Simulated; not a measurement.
Base system: ZnSe in the zinc blende structure (space group F-43m, No. 216; a = 5.7330 Å). Axes: x, y, z lie along the cube axes.

All numbers come from PBE (PAW, without spin-orbit coupling).

Modification: uniaxial strain ε_zz = −1.25 %, all other strain components held at zero, atoms relaxed at fixed cell.

**Question.** Predict the stress tensor and what it implies for the stiffness.

**Answer.** Stress of the strained cell less that of the base (GPa, compression positive):
```
   0.59    0.00    0.00
   0.00    0.59    0.00
   0.00    0.00    1.01
```

Then −Δσ_ii/ε with ε = -0.0125 gives secant stiffness values (nonlinear terms included at this strain): C33 ≈ 81 GPa, C13 ≈ 47 GPa and C23 ≈ 47 GPa.

Stability against distortions was not tested.
